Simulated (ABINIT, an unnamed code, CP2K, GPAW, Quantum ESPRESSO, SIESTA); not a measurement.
One structure in several programs: a sheet of CdI2 (3 atoms in the cell)

Self-consistent single point.

```xyz
3
Lattice="4.2400 0.0000 0.0000 -2.1200 3.6719 0.0000 0.0000 0.0000 17.4474" Properties=species:S:1:pos:R:3 pbc="T T T"
Cd     0.1094     0.0613     8.8026
I     -0.0944     2.3864    10.3722
I      2.1051     1.2242     6.9963
```

All programs got the same cell, k-point mesh and kind of occupations (in the unnamed code's words: kpoints.mp_grid.grid = 6 6 1; scf.occupations.method = fermi_dirac; scf.occupations.width = 0.1 eV); potentials, basis and cutoffs are each program's usual ones.

```
code                                                                                                                                model  largest force (eV/Å)  gap on the mesh (eV)  k-points       cutoff
----------------  -----------------------------------------------------------------------------------------------------------------------  --------------------  --------------------  --------  -----------
SIESTA            GGA PBE, numerical atomic orbitals TZP, PseudoDojo PBE standard norm-conserving potentials (rewritten from UPF to PSML)                 1.030                 2.496        22  grid 400 Ry
CP2K                                                              PBE, GPW, DZVP-MOLOPT-SR-GTH basis, GTH-PBE potentials (GTH_POTENTIALS)                 1.135                 2.384        20  grid 500 Ry
GPAW                                                                                         PBE, GPAW PAW datasets PBE (gpaw-data 1.0.1)                 0.948                     –        20       600 eV
unnamed                                                                                                            PBE, default PAW files                 0.940                 2.315        20       420 eV
ABINIT                                                                                                        PBE, PAW (JTH v2.0 PBE PAW)                 0.959                 2.304        20        20 Ha
Quantum ESPRESSO                                                                           PBE, GBRV 1.5 ultrasoft (PBE) pseudopotentials                 0.963                 2.301        20        40 Ry
```

Size of the force on each atom (eV/Å):

| code | Cd1 | I2 | I3 |
|---|---|---|---|
| SIESTA | 1.030 | 0.796 | 0.233 |
| CP2K | 1.069 | 1.135 | 0.195 |
| GPAW | 0.948 | 0.932 | 0.118 |
| unnamed code | 0.940 | 0.933 | 0.118 |
| ABINIT | 0.959 | 0.953 | 0.125 |
| Quantum ESPRESSO | 0.952 | 0.963 | 0.130 |

A dash marks a value that a program does not give, or that is left out as unsure.

No gap is tabulated for GPAW: it is not read from that output, or partly filled or unconverged empty levels leave it unsure.

Gaps are read on the mesh.

The spread over the programs that give each value: largest force within 0.195 eV/Å; gap on the mesh within 0.195 eV.

The starting cell was generated: these elements placed on a structure prototype, without a prior relaxation; it need not be a known phase or ordering of this composition. Its atoms were displaced at random. On the unnamed code's run: Spin-orbit coupling is off.

Problem. Why do the programs differ, and what cannot be compared?

Solution. Differences of this kind can come from the potentials, where these differ, and from what each basis and cutoff leave unconverged. The valence holds different numbers of electrons (SIESTA 34, CP2K 26, GPAW 26, the unnamed code 54, ABINIT 26, Quantum ESPRESSO 26). The zero of total energies and Fermi levels follows the potentials and each program's conventions, so they are not compared here. SIESTA and CP2K use small atom-centred bases, whose incompleteness enters pressures, forces and empty levels differently from a plane-wave cutoff. The programs reduce the same mesh by symmetry to different extents, which changes the work and not the result.

Left out of this page: FLEUR (stopped by limits of time or memory).

Keys are those of the unnamed code.
